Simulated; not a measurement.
A structure of (SrTe)7/(PbTe)7 rock salt (110) superlattice on SrTe off equilibrium:

```yaml
crystal:
  lattice:
    - [4.75176, 0.00000, 0.00000]
    - [0.00000, 6.72000, 0.00000]
    - [0.00000, 0.00000, 32.58914]
  atoms:
    - { symbol: Sr, position: [0.00000, 0.00000, 0.00000] }
    - { symbol: Te, position: [0.00000, 0.50000, 0.00000] }
    - { symbol: Sr, position: [0.50000, 0.50000, 0.07290] }
    - { symbol: Te, position: [0.50000, 0.00000, 0.07290] }
    - { symbol: Sr, position: [0.00000, 0.00000, 0.14581] }
    - { symbol: Te, position: [0.00000, 0.50000, 0.14581] }
    - { symbol: Sr, position: [0.50000, 0.50000, 0.21871] }
    - { symbol: Te, position: [0.50000, 0.00000, 0.21871] }
    - { symbol: Sr, position: [0.00000, 0.00000, 0.29162] }
    - { symbol: Te, position: [0.00000, 0.50000, 0.29162] }
    - { symbol: Sr, position: [0.50000, 0.50000, 0.36452] }
    - { symbol: Te, position: [0.50000, 0.00000, 0.36452] }
    - { symbol: Sr, position: [0.00000, 0.00000, 0.43742] }
    - { symbol: Te, position: [0.00000, 0.50000, 0.43742] }
    - { symbol: Pb, position: [0.50000, 0.50000, 0.50885] }
    - { symbol: Te, position: [0.50000, 0.00000, 0.50885] }
    - { symbol: Pb, position: [0.00000, 0.00000, 0.57881] }
    - { symbol: Te, position: [0.00000, 0.50000, 0.57881] }
    - { symbol: Pb, position: [0.50000, 0.50000, 0.64876] }
    - { symbol: Te, position: [0.50000, 0.00000, 0.64876] }
    - { symbol: Pb, position: [0.00000, 0.00000, 0.71871] }
    - { symbol: Te, position: [0.00000, 0.50000, 0.71871] }
    - { symbol: Pb, position: [0.50000, 0.50000, 0.78867] }
    - { symbol: Te, position: [0.50000, 0.00000, 0.78867] }
    - { symbol: Pb, position: [0.00000, 0.00000, 0.85862] }
    - { symbol: Te, position: [0.00000, 0.50000, 0.85862] }
    - { symbol: Pb, position: [0.50000, 0.50000, 0.92857] }
    - { symbol: Te, position: [0.50000, 0.00000, 0.92857] }
```

All values below come from PBE (plane waves to 420 eV, PAW). Spin–orbit coupling is left out. Its k-point mesh 7×5×1, Fermi–Dirac width 0.01 eV.

Task: What forces act on the atoms (eV/Å, in the order given), and what is the pressure?

Result: 
| atom | Fx | Fy | Fz |
|---|---|---|---|
| Sr1 | 0.000 | 0.000 | 0.069 |
| Te2 | 0.000 | 0.000 | -0.023 |
| Sr3 | 0.000 | 0.000 | 0.025 |
| Te4 | 0.000 | 0.000 | 0.016 |
| Sr5 | 0.000 | 0.000 | -0.004 |
| Te6 | 0.000 | 0.000 | -0.004 |
| Sr7 | 0.000 | 0.000 | 0.000 |
| Te8 | 0.000 | 0.000 | 0.000 |
| Sr9 | 0.000 | 0.000 | 0.004 |
| Te10 | 0.000 | 0.000 | 0.004 |
| Sr11 | 0.000 | 0.000 | -0.025 |
| Te12 | 0.000 | 0.000 | -0.016 |
| Sr13 | 0.000 | 0.000 | -0.069 |
| Te14 | 0.000 | 0.000 | 0.023 |
| Pb15 | 0.000 | 0.000 | -0.042 |
| Te16 | 0.000 | 0.000 | 0.044 |
| Pb17 | 0.000 | 0.000 | 0.027 |
| Te18 | 0.000 | 0.000 | -0.019 |
| Pb19 | 0.000 | 0.000 | 0.014 |
| Te20 | 0.000 | 0.000 | 0.005 |
| Pb21 | 0.000 | 0.000 | 0.000 |
| Te22 | 0.000 | 0.000 | 0.000 |
| Pb23 | 0.000 | 0.000 | -0.014 |
| Te24 | 0.000 | 0.000 | -0.005 |
| Pb25 | 0.000 | 0.000 | -0.027 |
| Te26 | 0.000 | 0.000 | 0.019 |
| Pb27 | 0.000 | 0.000 | 0.042 |
| Te28 | 0.000 | 0.000 | -0.044 |

Pressure: -0.40 GPa.
